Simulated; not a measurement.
Cost and result by functional for the adsorption energy of O on the 1x1 (001) surface of tetragonal MoSi2 (cut with top plane Si), one in a 2x2 cell, started at the site 'bridge Si-Si (span 3.2 Å)', in the program (plane waves, PAW). Single points on the PBE structure, on one kind of machine; costs are rough ratios of the slab run's core time (references not counted) to the cheapest single point. r2SCAN's cost holds its higher cutoff (500 against 420 eV). Differences are taken against r2SCAN for comparison alone: no measured value is at hand, so the table doesn't rank accuracy.

Host crystal: tetragonal MoSi2, a metal or without a clear band gap (PBE).

Set-up: 25 atoms, 6.3 Å thick at the start under the adsorbate (thin: gaps and levels are the slab's own); mesh 5x5x1; 0.1 eV smearing; dipole correction on; 12 atoms held, the rest relaxed; symmetry of the start imposed; no spin, no spin-orbit, no U, no dispersion correction. At the end it is bonded to 2 Si. In PBE it is, or lies within 0.03 eV of, the lowest of the starts that converged. These notes are the PBE run's. Adsorption energies are against ½ O2(g). A negative adsorption energy means that the adsorbate is more stable on the surface than in its reference.

```tsv
functional	relative cost	adsorption energy (eV)	less r2SCAN (eV)
RPBE	1	-2.54	0.21
r2SCAN	2	-2.75	0.00
PBE (the relaxed run's value)	–	-2.71	0.04
```

The values span 0.21 eV, while the single points' costs differ by a factor of roughly 2. Differences are of unrounded values.

The program is a quantum-chemistry and plane-wave code.
